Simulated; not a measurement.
**Ag on a Au site (surface) in a 3x3 cell of the 1x1 (111) surface of fcc Au (the real clean face reconstructs)**

Calculation: PBE (plane waves to 420 eV, PAW).

Set-up: 36 atoms, 7.2 Å thick at the start (thin: gaps and levels are the slab's own); mesh 4x4x1; 0.1 eV smearing; dipole correction on; 9 atoms held, the rest relaxed; symmetry of the start imposed; no spin, no spin-orbit, no U.

```json
{
  "formation energy against fcc Ag, fcc Au": "-0.12 eV",
  "work_function_of_the_top_face": "5.05 eV",
  "change_of_the_work_function": "-0.071 eV",
  "change_of_the_step_from_the_bottom_to_the_top_vacuum_level_against_the_clean_slab": "-0.073 eV",
  "energy_released_by_relaxation": "0.006 eV",
  "largest_move_of_any_atom_(the_Ag_atom,_outward)": "0.06 Å"
}
```
